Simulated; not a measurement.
```xyz
28
Lattice="4.2388 0.0000 0.0000 -2.1194 3.6709 0.0000 0.0000 0.0000 48.4183" Properties=species:S:1:pos:R:3 pbc="T T T"
Hg     0.0000     0.0000    -0.0061
S      0.0000     0.0000     2.5979
Hg     0.0000     2.4473     3.4533
S      0.0000     2.4473     6.0570
Hg     0.0000     0.0000     6.9124
S      0.0000     0.0000     9.5163
Hg     0.0000     2.4473    10.3713
S      0.0000     2.4473    12.9749
Hg     0.0000     0.0000    13.8296
S      0.0000     0.0000    16.4332
Hg     0.0000     2.4473    17.2889
S      0.0000     2.4473    19.8894
Hg     0.0000     4.8945    20.7462
S      0.0000     4.8945    23.3472
Hg     0.0000     0.0000    24.2030
S      0.0000     0.0000    26.8071
Hg     0.0000     4.8945    27.6624
S      0.0000     4.8945    30.2662
Hg     0.0000     0.0000    31.1215
S      0.0000     0.0000    33.7254
Hg     0.0000     4.8945    34.5805
S      0.0000     4.8945    37.1841
Hg     0.0000     0.0000    38.0388
S      0.0000     0.0000    40.6423
Hg     0.0000     4.8945    41.4981
S      0.0000     4.8945    44.0985
Hg     0.0000     2.4473    44.9553
S      0.0000     2.4473    47.5563
```

Calculation: PBE (plane waves to 420 eV, PAW). Scalar-relativistic, without spin–orbit coupling; with elements this heavy it can move edges by tenths of an eV. Its k-point mesh 12×12×2, Fermi–Dirac width 0.01 eV.

This stack holds a planar fault. Which, and at what energy?

2 × I2 fault in 2H of HgS (in a parent form that need not be the stable one), layers hhhhhcchhhhhcc; about -11 mJ/m² each.
